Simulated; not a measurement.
Take MgO in the rock salt structure (space group Fm-3m, No. 225; a = 4.204 Å) as the base.

Perturbation: S takes the place of O on all its sites; the structure is relaxed again.

Levels (PAW): r2SCAN (500 eV, no SOC); HSE06+SOC (420 eV, noncollinear with spin-orbit coupling).

The geometry is relaxed with r2SCAN.

```
Item                                       Result
----------------------------  -------------------
r2SCAN valence-band top at Γ  0.00, 0.00, 0.00 eV
r2SCAN band gap                           3.46 eV
```

With HSE06+SOC at the same geometry, the valence-band top at Γ (three highest Kramers pairs, from the VBM) goes from 0.00, 0.00, 0.00 eV to 0.00, 0.00, -0.10 eV; the band gap rises by 0.31 eV, from 3.46 eV to 3.77 eV. The threefold valence maximum splits by Δso ≈ 0.10 eV.

Single points use the geometry relaxed with r2SCAN. HSE06 was sampled on its mesh, a few special points and the semilocal edge points, so its gap is an upper bound. The spin-orbit shifts are approximate. Whether these cells are dynamically stable was not tested.
